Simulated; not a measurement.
A thermal frame of WSe2 (2H layers), cell W32Se64, with the crystal as the starting point [in the run: it stayed crystalline; mean temperature 472 K (target 500 K); density 9.33 g/cm³; under uneven stress (diagonal components 1.3 GPa apart)], from MD with PBE + D3(BJ), large-core Se at 500 K. All values below come from PBE + D3(BJ), large-core Se (plane waves, PAW).

* **plane-wave cutoff**: 420 eV
* **k-points**: Γ only
* **Fermi-Dirac width**: 0.043 eV
* **spin**: not polarised; no spin-orbit coupling

A check of the k-sampling: on the last frame of the same run a denser mesh moved the PBE + D3(BJ), large-core Se forces by 0.024 eV/Å rms, the static pressure by -0.43 GPa and the free energy by -22 meV/atom.

```xyz
96
Lattice="13.0891 0.0000 0.0000 0.0000 11.4827 0.0000 0.0000 0.0000 12.9505" Properties=species:S:1:pos:R:3:forces:R:3 pbc="T T T"
Se    1.6266    0.9523    5.0112   0.690  -0.091   0.490
Se    0.0598    1.7734   11.3605   1.477  -0.197  -0.226
Se    0.2004    1.7309    7.9382  -0.201  -0.180   0.859
Se    1.7928    0.9698    1.6183  -0.552  -0.110   0.767
Se    0.0407    3.8943    4.9676   0.038  -0.794   0.227
Se    1.7831    4.5580   11.3307  -0.105   0.272  -0.453
Se    1.7653    4.6071    7.9233  -0.204   0.372   0.379
Se    0.2521    3.8098    1.6807  -0.986  -0.188  -0.926
W     1.8932    0.7767    9.6320  -1.940   0.503   0.747
W     0.0723    1.8775    3.3057  -0.204   0.655  -0.350
W     0.1346    3.6271    9.6425   0.180   0.782  -0.251
W     1.7063    4.7733    3.3843   1.815   0.871  -0.358
Se    1.7018    6.7448    5.0879   0.388  -0.419  -0.239
Se    0.2106    7.4987   11.4497   0.015   0.072  -0.861
Se    0.0089    7.5200    8.0002   1.234  -0.087   0.337
Se    1.6855    6.6777    1.6829   0.163   0.096   0.246
Se    0.0209    9.6456    5.0654   0.331   0.071  -0.260
Se    1.7175   10.4193   11.4615   0.312  -0.051  -0.986
Se    1.7313   10.3160    7.9737   0.596   0.449   0.378
Se    0.0311    9.5081    1.6108   1.178   0.793   0.426
W     1.7601    6.5032    9.6542  -0.279   0.547  -0.120
W     0.1230    7.7467    3.4274  -0.998  -1.048  -1.027
W     0.1548    9.4166    9.6996  -0.383  -0.061   0.820
W     1.7042   10.5525    3.3495  -0.419  -0.344  -0.766
Se    5.1873    0.8140    4.9145  -1.026   0.834   0.320
Se    3.3854    1.7813   11.4252   0.533   0.302  -1.557
Se    3.4459    1.8253    7.8848   0.308  -0.843   0.808
Se    4.8965    0.9733    1.4761   0.664  -0.060   1.686
Se    3.3994    3.7239    4.9764   0.306   1.172   0.370
Se    4.9762    4.6821   11.2790   0.161  -0.109   0.940
Se    5.0870    4.5650    7.8286  -0.424   1.265   0.791
Se    3.4253    3.8543    1.6039  -0.340  -0.377   1.481
W     5.0364    0.7533    9.6566  -0.018   1.847   0.897
W     3.3754    1.8341    3.4188   0.411   0.197  -2.392
W     3.4557    3.7262    9.5759  -0.830  -1.212   0.582
W     5.0715    4.8535    3.3096  -0.554  -1.455  -0.514
Se    5.0791    6.7665    4.9113  -0.699   0.104   0.460
Se    3.3784    7.4141   11.3864   0.042   0.700  -0.516
Se    3.3897    7.6558    8.0117  -0.252  -1.327   0.051
Se    4.9162    6.6841    1.6473   0.257   0.837  -0.341
Se    3.4185    9.5584    4.9622  -0.233   0.680   0.237
Se    4.9391   10.4596   11.4514   0.936  -0.733  -0.383
Se    5.0155   10.3209    8.0904   0.457   0.235  -0.738
Se    3.2208    9.6130    1.5694   0.817  -0.446   0.529
W     5.0205    6.5574    9.6419  -0.305  -0.439  -0.259
W     3.2735    7.7150    3.3178   1.106  -0.593  -0.291
W     3.3782    9.4428    9.7410  -0.665  -0.130   0.795
W     5.0148   10.4870    3.2130   0.342  -0.089  -0.693
Se    8.3031    0.9261    4.9628  -0.411   1.143  -0.838
Se    6.7099    1.8052   11.3604  -0.708   0.053  -0.279
Se    6.7548    1.7986    8.0639  -1.199  -0.027  -1.169
Se    8.2894    1.0887    1.4829  -0.561  -0.421   0.284
Se    6.7435    3.9585    4.9447  -0.326  -1.060   0.206
Se    8.2308    4.6601   11.3542   0.753  -0.536   0.131
Se    8.2548    4.7030    8.0507   0.509   0.537  -0.164
Se    6.6984    3.8740    1.5418  -0.564   0.422   0.435
W     8.3206    0.9177    9.6697   1.746  -1.127  -0.483
W     6.6158    1.9967    3.2097   0.911  -0.686   0.246
W     6.5912    3.7413    9.6562   0.834  -0.788   0.292
W     8.3116    4.8386    3.2621   1.189  -0.285  -1.075
Se    8.3240    6.8154    4.7845   0.433  -0.762   1.473
Se    6.6091    7.4776   11.4097   0.163   0.489  -0.023
Se    6.5975    7.5496    8.0191   1.396  -0.049   0.507
Se    8.2933    6.6769    1.4377   0.159   0.351   1.009
Se    6.7248    9.4951    4.9249  -0.373   0.995  -0.513
Se    8.3110   10.4231   11.2099   0.910   0.493   1.917
Se    8.3620   10.3538    7.9316  -0.401   0.572   1.176
Se    6.7546    9.6398    1.4991  -1.010  -0.584   0.220
W     8.3485    6.5955    9.8244  -0.134   0.768  -1.863
W     6.6878    7.6834    3.2236  -0.512   0.454  -2.126
W     6.6909    9.4319    9.7637  -1.562  -0.525  -1.460
W     8.2568   10.6506    3.1890   0.504  -0.686  -0.460
Se   11.3844    0.9170    4.9092   0.905   0.919   0.499
Se   10.0034    1.8505   11.3140  -0.451  -0.127   0.445
Se   10.0958    1.8682    7.9825  -0.949  -0.952  -0.209
Se   11.5960    0.9862    1.4893  -0.127   0.138   0.799
Se   10.1244    3.8774    4.9795  -1.666  -0.160  -1.317
Se   11.5795    4.6906   11.2825   0.292  -0.769   0.855
Se   11.5452    4.6909    8.0086   0.867   0.597  -0.121
Se    9.9678    3.8789    1.5280   0.105   0.274   0.460
W    11.6075    0.8129    9.7080   0.131  -0.698  -0.851
W     9.8903    1.9509    3.1828   0.565   0.241   0.741
W     9.9792    3.7109    9.6045  -1.298   0.556   1.638
W    11.6297    4.8942    3.1954  -0.472  -1.037   0.846
Se   11.4114    6.7179    4.9822   1.102   0.328  -0.380
Se   10.0795    7.5009   11.5539  -1.150   0.551  -0.996
Se    9.9803    7.6166    8.0358  -0.530  -1.525   0.047
Se   11.7640    6.7581    1.5611  -0.704   0.211   0.010
Se    9.8756    9.5780    4.7457   0.221   0.044   1.197
Se   11.5428   10.3160   11.4255   0.610   0.787  -0.635
Se   11.6072   10.3665    8.0157   0.144   0.499   0.007
Se   10.0440    9.6895    1.5327  -1.129  -0.499   0.007
W    11.5951    6.6309    9.7747  -0.086  -0.352  -1.170
W     9.9920    7.6591    3.1457  -0.642   0.186  -1.018
W    10.0089    9.4103    9.6599  -0.727   0.224   1.279
W    11.5869   10.5999    3.2589   0.103  -0.451  -0.698
```

- free energy on this k-sampling (the code's own zero, frozen cores included): -497408.9 eV
- static pressure (no kinetic part): -0.89 GPa
- rms force component: 0.753 eV/Å
- largest force: 2.44 eV/Å on atom 34
- Kohn-Sham gap at the supercell's Γ point: 0.98 eV
